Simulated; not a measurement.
Starting geometry of a relaxation of a model of amorphous indium oxide (In20O30), as a machine-learned potential (CHGNet) left it. It is a model cell: composition and starting density were chosen by hand, and all elements were melted together.

```
In2O3
1.0
    9.14345     0.00000     0.00000
    0.00000     9.14345     0.00000
    0.00000     0.00000     9.14345
In O
20 30
Direct
  0.09830   0.85701   0.17554
  0.92108   0.37516   0.27692
  0.08496   0.50854   0.58674
  0.33830   0.81147   0.46961
  0.46873   0.47103   0.44897
  0.43344   0.63165   0.81176
  0.44518   0.00364   0.98399
  0.87050   0.57826   0.93034
  0.78837   0.02655   0.07762
  0.10543   0.84657   0.81694
  0.97623   0.09095   0.51345
  0.71212   0.87853   0.70773
  0.24280   0.17628   0.29566
  0.35338   0.20037   0.66178
  0.75610   0.70830   0.34342
  0.03281   0.21745   0.90287
  0.71641   0.29041   0.74646
  0.23528   0.52410   0.13625
  0.58895   0.36144   0.05588
  0.62325   0.10399   0.39395
  0.18682   0.71549   0.62721
  0.57919   0.13621   0.15742
  0.52705   0.67006   0.35842
  0.83825   0.16382   0.31949
  0.64713   0.90736   0.93026
  0.49629   0.19328   0.84157
  0.14972   0.10127   0.72274
  0.59384   0.29454   0.53899
  0.66029   0.49433   0.84590
  0.38290   0.36528   0.26319
  0.89560   0.75194   0.77398
  0.73479   0.91050   0.47586
  0.80342   0.23938   0.97095
  0.22369   0.69334   0.29495
  0.90351   0.54941   0.43320
  0.40581   0.49438   0.98978
  0.09377   0.29910   0.44704
  0.76631   0.50397   0.14777
  0.01033   0.99824   0.98250
  0.97132   0.41003   0.77377
  0.07547   0.66154   0.01777
  0.40200   0.05720   0.47175
  0.32225   0.82613   0.89528
  0.09759   0.32563   0.12174
  0.86412   0.84034   0.19439
  0.51282   0.75736   0.64414
  0.32520   0.43749   0.63436
  0.27850   0.01557   0.13851
  0.82947   0.09889   0.68661
  0.12645   0.97612   0.38808
```

Level of theory: PBE, scalar-relativistic without spin-orbit coupling (plane waves to 420 eV, PAW). Sampling: the zone centre alone; Fermi-Dirac width 0.02 eV; no spin polarisation. The cell may change its volume, not its shape.

Neighbours within In-In 3.12 Å, In-O 2.74 Å, O-O 1.58 Å count as bonded. Two cations that share two anions don't count as bonded, nor two that share one unless they lie closer than In-In 3.04 Å.

What does the relaxation do?

The energy falls by 26 meV/atom in 20 steps, and the largest force component goes from 0.34 to 0.019 eV/Å. Self-consistency was reached. The volume changes by -8.3 %, to 701.1 Å³ (the energy change holds a step of up to some meV/atom where a fresh plane-wave basis is taken at the new cell). Stress components of up to 2.7 GPa stay. Mean coordination at one set of cut-offs (metal atoms count anions alone where O, N, F or Cl are present): In 5.35 to 5.50, O 3.57 to 3.67.

Which 6 atoms move most, and how (Å, apart from the cell's own change and a common shift)?


```tsv
atom	dx	dy	dz
In8	-0.54	0.73	0.43
In17	0.41	0.53	-0.22
O36	-0.33	-0.37	-0.45
O43	-0.04	-0.35	0.37
O46	-0.13	0.46	0.12
O34	-0.13	-0.39	0.20
```
